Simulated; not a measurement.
Take Ag in the fcc (Cu type) structure (space group Fm-3m, No. 225; a = 4.1483 Å; relaxed with 0.1 eV smearing) as the base. Axes: x, y, z lie along the cube axes.

(Cell as relaxed with PBE.)

Levels (PAW): PBE (420 eV, spin-orbit coupling left out); PBEsol (420 eV, spin-orbit coupling left out).

Each level relaxes its own structure.

| base | PBE | PBEsol |
|---|---|---|
| volume per atom | 17.85 Å³ | 16.65 Å³ |
| lattice parameter a | 4.148 Å | 4.054 Å |
| band gap | zero | zero |

It is then changed as follows: biaxial strain +3.69 %, plane normal [110], relaxed out of plane (Cartesian); in-plane vectors clamped, the third vector and the atoms free.

| quantity | PBE | PBEsol |
|---|---|---|
| pressure (mean of the normal stresses, compression positive) | -3.1 GPa | -4.1 GPa |
| energy relative to the base (free energy F) | +20 meV/atom | +25 meV/atom |
| volume per atom | 18.65 Å³ | 17.40 Å³ |

PBE's pressure lies 0.94 GPa above PBEsol's; PBE's energy relative to the base lies 5.0 meV/atom below PBEsol's; PBE's volume per atom lies 1.25 Å³ above PBEsol's (7.2 %). Neither level is exact; PBEsol is the comparison here, not a measurement.

A biaxial case was relaxed in a doubled cell and then solved in the primitive one. No phonon test of stability was made.
